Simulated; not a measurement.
Consider the following.

End structure of a Pt slab with (111) faces (7 atoms a cell, 7 planes), at the in-plane lattice given:

```
CELL_PARAMETERS angstrom
      2.80721     0.00000     0.00000
      1.40361     2.43112     0.00000
      0.00000     0.00000    31.00000
ATOMIC_POSITIONS crystal
  Pt 0.00000 0.00000 0.25782
  Pt 0.33333 0.33333 0.33238
  Pt 0.66667 0.66667 0.40604
  Pt 0.00000 0.00000 0.47988
  Pt 0.33333 0.33333 0.55372
  Pt 0.66667 0.66667 0.62738
  Pt 0.00000 0.00000 0.70194
```

Slab: 7 atoms; k 12x12x1, smearing 0.1 eV, dipole-corrected; all atoms relaxed; start symmetry kept, larger cells not searched; no spin, no spin-orbit, no U.

Problem. Predict the work function of the top face from the program with PBE.

Solution. 5.67 eV
